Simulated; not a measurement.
An input (r2SCAN (PAW; 500 eV plane waves; no spin-orbit coupling)):

Input:
```yaml
crystal:
  lattice:
    - [0, 2.2930939767, 2.2930939767]
    - [2.2930939767, 0, 2.2930939767]
    - [2.2930939767, 2.2930939767, 0]
  atoms:
    - { symbol: N, position: [0, 0, 0] }
    - { symbol: Zr, position: [0.5, 0.5, 0.5] }
basis: { ecutwfc: 500, ecutrho_ratio: 4, xc_grid: 4, fft_grid_basis: typed }
kpoints: { mp_grid: { grid: [17, 17, 17] } }
hamiltonian:
  xc: r2scan
  dispersion: none
  pseudopotentials: { kind: paw }
scf: { occupations: { method: fermi_dirac, width: 0.05 }, convergence: { dr2_threshold: 0.0000000002 } }
output: { forces: true, stress: true }
checkpoint: { write: state.ck, write_every: 1000 }
```

Which symmetry and how many k-points will the program report, and about how many plane waves at Γ?

Space group Fm-3m (ITA 225) with 48 operations, k-points 165 of 4913, and 609 plane waves at Γ.

Stability against distortions was not tested. The final runs are not spin-polarised. An odd electron count without spin: ZrN. The cell was made from HfN by this change: Hf → Zr.
